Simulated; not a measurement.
## Step by step: formation energy of the neutral V_Si in SiO2 (rutile, P4₂/mnm)

This concerns the formation energy of the neutral V_Si in SiO2 (rutile, P4₂/mnm). Reaction: 24 SiO2 (rutile) → cell A + Si (diamond).

A: a supercell of 72 sites of SiO2 (rutile, P4₂/mnm) with one empty Si site amid 6 O; partly filled levels (a metallic host or states in the gap) with PBE; spin state with PBE: parallel moments, net moment 2.8 μB a cell.

Setting: static, neutral cells (PAW) whose structures rest at the PBE level. The program runs with its default PAW set. Other levels take these structures. The lattices are those relaxed with PBE, so at other levels the solids can be strained, which adds to the spread. Larger cells are relaxed from a start prepared with the learned potential CHGNet, on a coarser mesh till forces fall under 0.03 eV/Å, which some starts already meet. A dispersion term (D3(BJ), or D4 for r2SCAN) was computed beside these levels and is taken off wherever the name lacks it. Spin states are those reached from the starting moments, not proven ground states. Mesh and cell size may move defect energies by 0.1 eV or more. The value holds for the reservoirs listed; other chemical potentials shift it.

Total energies of the cells in eV, at zero smearing width. They compare only within one column; the weights balance every element.

| cell | atoms | weight | PBE | PBEsol |
|---|---|---|---|---|
| A: SiO2:V_Si | 71 | +1 | -41914.64325 | -41277.64034 |
| Si (diamond) | 2 | +1/2 | -1271.61962 | -1242.97967 |
| SiO2 (rutile) | 72 | −1 | -42564.22767 | -41913.55576 |

PBE: (-41914.64325) + 1/2 × (-1271.61962) − (-42564.22767) = 13.775 eV.

PBEsol: (-41277.64034) + 1/2 × (-1242.97967) − (-41913.55576) = 14.426 eV.
